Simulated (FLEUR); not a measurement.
**Several settings converged on a (001) slab of Hf (cut from a parent of space group no. 194; 2 atoms in the cell)**

```
Hf
1.0
    3.20595     0.00000     0.00000
   -1.60298     2.77643     0.00000
    0.00000     0.00000    16.53760
Hf
2
Direct
  0.66667   0.33333   0.42328
  0.33333   0.66667   0.57672
```

Base method: PBE, all-electron FLAPW (FLEUR, film geometry), scalar-relativistic valence in FLEUR.

Base settings: Kmax = 3.8 1/bohr; GmaxXC = 15.2 1/bohr; xcFunctional = pbe; jspins = 1; l_soc = F; mode = hist; fermiSmearingEnergy = 0.00367493 Htr; mesh (inpgen div1-3) = 6 6 1; inpgen gamma flag = true; Gmax = 15.2 1/bohr.

Core times come from one kind of shared machine, to one figure; runs under 30 s give none.

**The k-point mesh**

Moved along: kpt_gamma.

Only quantities that move along the ladder and can be compared are tabulated.

| kpt_div | free energy less the last step's (meV/atom) | largest difference of a force vector from the last step's (eV/Å) | core time / last (rough) |
|---|---|---|---|
| 2 2 1 | -586.41 | 2.880 | 0.2 |
| 4 4 1 | -22.62 | 0.262 | 0.2 |
| 6 6 1 | 16.17 | 0.053 | 0.4 |
| 7 7 1 | 4.80 | 0.057 | 0.3 |
| 19 19 1 | 0.00 | 0.000 | 1 |

Coarsest kpt_div that holds the free energy within 2 meV/atom: not settled: the last two steps still differ by 4.8 meV/atom, over half the tolerance, so the ladder does not show it.

Coarsest kpt_div that holds the forces within 0.02 eV/Å: not settled: the last two steps still differ by 0.057 eV/Å, over half the tolerance, so the ladder does not show it.

**The setting dVac**

Moved along: dTilda.

The mesh stays at the base's, so the ladder's end is converged at best in this setting alone.

Only quantities that move along the ladder and can be compared are tabulated.

```csv
dVac,free energy less the last step's (meV/atom),largest difference of a force vector from the last step's (eV/Å),core time / last (rough)
11.1 bohr,2.64,0.016,0.9
11.6 bohr,0.66,0.007,1
12.1 bohr,0.14,0.004,1
13.6 bohr,-0.46,0.000,1
16.6 bohr,0.00,0.000,1
```

Coarsest dVac that holds the free energy within 2 meV/atom of the last step, with all finer ones: 11.6 bohr; the step before is off by 2.6 meV/atom.

Coarsest dVac that holds the forces within 0.01 eV/Å of the last step, with all finer ones: 11.6 bohr; the step before is off by 0.016 eV/Å.

On the base run: the starting cell has typed, rounded lattice constants, without a prior relaxation at this level. The slab is cut from that crystal, and its faces are unrelaxed. Its lattice was rescaled by up to half a per cent. Values depend on the basis (sphere radii, cutoffs, local orbitals), which need not be converged. In the base run, forces exceed 1 eV/Å.
